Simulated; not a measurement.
Consider Sn vacancy in SnPd3 (Pm-3m), neutral cell. Method: PBE, PAW (plane waves to 420 eV).

Cell of 32 host sites held at the relaxed PBE lattice; a 2×2×2 k-point mesh shifted by half a step; Fermi-Dirac width 0.10 eV, spin-restricted; finite-size errors left in. Static, classical nuclei. Forms of the defect that were not tried may lie lower.

Barriers: single points on a 4×4×4 k-point mesh shifted by half a step at the bands' geometries (they differ from the bands' own by up to 0.17 eV, and are uncertain by about as much).

The step: Pd moves across to the other sublattice, leaving an antisite beside a new vacancy; the atom moves 2.79 Å along (0.00, 0.49, -0.49) of the unit cell; from a vacant Sn site with 12 nearest neighbours to a vacant Pd site with 12 nearest neighbours, Pd on the Sn site 2.86 Å away; the moving atom starts with neighbours 4 Pd at 2.85, 4 Pd at 2.86; 3 Sn at 2.86 Å and ends with 5 Pd at 2.83, Pd at 2.84, 4 Pd at 2.87, Pd at 2.94 Å.

### Question
Give the migration barrier of this step at the level PBE, PAW.

### Answer
0.76 eV, and 0.75 eV for the way back; the two ends differ, and their near-equal energies hold only within the k-point mesh's uncertainty. At the saddle the moving atom has neighbours 4 Pd at 2.70, Pd at 2.91, Pd at 2.92; 2 Sn at 3.23 Å. The saddle point's order was not checked, and it lies on a symmetry element of the cell, where a band can be held.
